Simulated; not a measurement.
# A computed series for TiO2: response to strain

Base system: TiO$_{2}$ (space group C2/m, No. 12; a cell from a computed database, its experimental status unchecked).

```yaml
crystal:
  lattice:
    - [6.13453, -1.87774, 0.00000]
    - [6.13453, 1.87774, 0.00000]
    - [-1.93529, 0.00000, 6.33596]
  atoms:
    - { symbol: Ti, position: [0.80609, 0.80609, 0.71893] }
    - { symbol: Ti, position: [0.19391, 0.19391, 0.28107] }
    - { symbol: Ti, position: [0.10061, 0.10061, 0.71018] }
    - { symbol: Ti, position: [0.89939, 0.89939, 0.28982] }
    - { symbol: O, position: [0.05806, 0.05806, 0.36968] }
    - { symbol: O, position: [0.94194, 0.94194, 0.63032] }
    - { symbol: O, position: [0.63867, 0.63867, 0.70674] }
    - { symbol: O, position: [0.36133, 0.36133, 0.29326] }
    - { symbol: O, position: [0.13259, 0.13259, 0.00337] }
    - { symbol: O, position: [0.86741, 0.86741, 0.99663] }
    - { symbol: O, position: [0.73560, 0.73560, 0.34524] }
    - { symbol: O, position: [0.26440, 0.26440, 0.65476] }
```

Cartesian axes are those of the cell as printed.

Strains are applied to the cell and any free atomic positions relax; under stress the whole cell relaxes.

Method: Kohn–Sham DFT with the PBE functional, run with PAW and 420 eV plane waves, spin-orbit coupling left out.

Notes on the quantities. energy relative to the base: free energy F.

| change | energy relative to the base | band gap | shortest interatomic distance |
|---|---|---|---|
| base | 0 meV/atom | 2.76 eV | 1.773 Å |
| uniaxial strain ε_zz = +5.61 % | +22 meV/atom | 2.64 eV | 1.788 Å |
| uniaxial stress, 8 GPa compression along x | +27 meV/atom | 1.94 eV | 1.902 Å |
| tensor shear ε_xz = −0.43 % | +0.1 meV/atom | 2.75 eV | 1.773 Å |

Stability under load was not tested beyond the relaxation. The final runs are not spin-polarised. Under uniaxial stress, 8 GPa compression along x atoms moved by over 0.3 Å (layers or molecules slid or turned), so the response is not a plain elastic one. Under uniaxial stress, 8 GPa compression along x the cell changed shape so far that it is another structure. This is not the structure that TiO2 has at room temperature and ambient pressure.
